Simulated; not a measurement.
Abridged output:

```
Pseudopotential: N, paw, valence charge 5
Pseudopotential: Zr, paw, valence charge 12
Crystal: 2 atoms, lattice volume = 24.389 Å³
Basis set: ecut = 500 eV, 609 PW (Γ), exchange–correlation on 96×96×96 points (64 copies of the dense FFT grid, shifted against one another)
Bands: 13, of which v1, the nominal top of the filled ones, is band 9 counted from 1 (8 counted from 0)
Symmetry: 8 space group operations
k-points: 1530 of 10648
Functional: x = r2scan, c = r2scan; τ floored in thin density (d = 2e-4 eV/Å³)
SCF iter   1: F=—  HF=-4583.659674 eV  |F-HF|=—  |Δ(HF+E_count)|=         —  Δρ=1.22e-2  dr2=4.52e-2  dr2_τ=1.12e-1  ethr=1.77e-3  ⟨swp⟩=5.0  Hψ=99401  notcnv=0
SCF iter   2: F=—  HF=-4583.728044 eV  |F-HF|=—  |Δ(HF+E_count)|=   6.84e-2  Δρ=7.09e-3  dr2=1.15e-2  dr2_τ=6.62e-4  ethr=2.66e-4  ⟨swp⟩=2.0  Hψ=45894  notcnv=0  defer=6
SCF 1 converged in 9 iterations: F = -4583.726929 eV  dr2 = 1.17e-11
SCF converged after 9 iterations
Free energy (F): -4583.726929 eV
Internal energy: -4583.705732 eV  (E = F + TS)
E sigma→0 (E₀):  -4583.716330 eV
Entropy (-TS):   -0.021197 eV (-10.598 meV/atom)
Fermi energy:    17.669789 eV
--- Forces (eV/Å), atoms counted from 1 ---
  atom   1  N      0.00000000     0.00000000    -0.00000000
  atom   2  Zr     0.00000000     0.00000000     0.00000000
--- Stress (GPa, compression-positive) ---
       -3.695338       0.000000       0.000000
        0.000000      -4.807947       0.000000
        0.000000       0.000000       0.056948
  P = ⅓ Tr σ = -2.8154 GPa (-28.154 kbar)
```

**Question.** What was computed, and what are the main results?

**Answer.** ZrN, 2 atoms in the cell, with the program, r2SCAN, PAW, cutoff 500 eV, scalar-relativistic without spin-orbit coupling. The last SCF converged to F = -4583.726929 eV, or -2291.8635 eV per atom, at a pressure of -2.82 GPa. The total energy compares only with runs of the same code, potentials and settings.

A biaxial case was relaxed in a doubled cell and then solved in the primitive one. The cells carry an imposed strain or load. Whether these cells are dynamically stable was not tested. All final runs are without spin polarisation. The cell was made from ZrN in the rock salt structure (space group Fm-3m, No. 225) by this change: biaxial strain +0.86 %, plane normal [110], relaxed out of plane.
